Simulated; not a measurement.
# Short convergence ladders for the (111) slab of Li2S (cut from a parent of space group no. 225; 9 atoms in the cell)

```yaml
crystal:
  lattice:
    - [4.02443, 0.00000, 0.00000]
    - [2.01221, 3.48526, 0.00000]
    - [0.00000, 0.00000, 22.21481]
  atoms:
    - { symbol: Li, position: [0.66667, 0.66667, 0.31511] }
    - { symbol: Li, position: [0.33333, 0.33333, 0.38906] }
    - { symbol: Li, position: [0.00000, 0.00000, 0.46302] }
    - { symbol: Li, position: [0.66667, 0.66667, 0.53698] }
    - { symbol: Li, position: [0.33333, 0.33333, 0.61094] }
    - { symbol: Li, position: [0.00000, 0.00000, 0.68490] }
    - { symbol: S, position: [0.00000, 0.00000, 0.35208] }
    - { symbol: S, position: [0.33333, 0.33333, 0.50000] }
    - { symbol: S, position: [0.66667, 0.66667, 0.64792] }
```

Base method: LDA (PW92), default PAW files made with PBE (plane waves).

Base settings: basis.ecutwfc = 420 eV; kpoints.mp_grid.grid = 7 7 1; hamiltonian.xc = lda; hamiltonian.pseudopotentials = {kind: paw} (the program's default PAW files); scf.occupations.method = fermi_dirac; scf.occupations.width = 0.01 eV.

The count of work is k-points × plane waves × bands × iterations; it is no time. 

**The k-point mesh**

Only quantities that move along the ladder and can be compared are tabulated.

```csv
kpoints.mp_grid.grid,free energy less the last step's (meV/atom),largest difference of a force vector from the last step's (eV/Å),gap on the mesh (eV),count of work / last
2 2 1,102.86,0.084,2.902,0.063
3 3 1,10.87,0.019,2.982,0.081
4 4 1,1.68,0.004,2.995,0.11
5 5 1,0.28,0.001,2.998,0.14
6 6 1,0.05,0.000,2.998,0.19
7 7 1,0.01,0.000,2.999,0.22
8 8 1,0.00,0.000,2.999,0.27
9 9 1,0.00,0.000,2.999,0.32
11 11 1,0.00,0.000,2.999,0.43
13 13 1,0.00,0.000,2.999,0.57
15 15 1,0.00,0.000,2.999,0.73
18 18 1,0.00,0.000,2.999,1.0
```

Coarsest kpoints.mp_grid.grid that holds the free energy within 1 meV/atom of the last step, with all finer ones: 5 5 1, at 0.14 of the last step's count of work; the step before is off by 1.7 meV/atom.

Coarsest kpoints.mp_grid.grid that holds the forces within 0.01 eV/Å of the last step, with all finer ones: 4 4 1, at 0.11 of the last step's count of work; the step before is off by 0.019 eV/Å.

**The depth of the slab**

On the (111) slab of Li2S (cut from a parent of space group no. 225; 3 atoms in the cell), and deeper slabs.

The mesh stays at the base's, so the ladder's end is converged at best in this setting alone.

Only quantities that move along the ladder and can be compared are tabulated.

| atoms | gap on the mesh (eV) | count of work / last |
|---|---|---|
| 3 | 2.853 | 0.039 |
| 6 | 2.951 | 0.10 |
| 9 | 2.999 | 0.15 |
| 12 | 3.017 | 0.27 |
| 15 | 3.021 | 0.38 |
| 18 | 3.021 | 0.51 |
| 21 | 3.017 | 0.66 |
| 27 | 3.011 | 1.0 |

Smallest size that holds the gap on the mesh within 0.1 eV of the last step, with all finer ones: 6, at 0.10 of the last step's count of work; the step before is off by 0.16 eV.

On the base run: the starting cell has typed, rounded lattice constants, without a prior relaxation at this level. The slab is cut from that crystal, and its faces are unrelaxed. Its lattice was rescaled by up to half a per cent. Spin polarisation is off, though cut faces can carry moments; a gap of a slab can lie between surface states.

Keys are those of the program.
